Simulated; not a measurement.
Take Au in the fcc (Cu type) structure (space group Fm-3m, No. 225; a = 4.1579 Å; relaxed with 0.1 eV smearing) as the base. Axes: x, y, z lie along the cube axes.

Computed with an electronic-structure code, PBE, PAW, cutoff 420 eV, no SOC, earlier PAW set.

For the base:

Shortest interatomic distance: 2.940 Å

The change: the cell is stretched by 1.25 % along x with no lateral relaxation; the atoms relax in the strained cell.

Q: Estimate the effect on the stress and shortest interatomic distance.

A: The stress (xx, yy, zz, yz, xz, xy; compression positive) comes out as (-1.8, -1.6, -1.6, 0.0, 0.0, 0.0) GPa; the shortest interatomic distance remains 2.940 Å.

Whether these cells are dynamically stable was not tested.
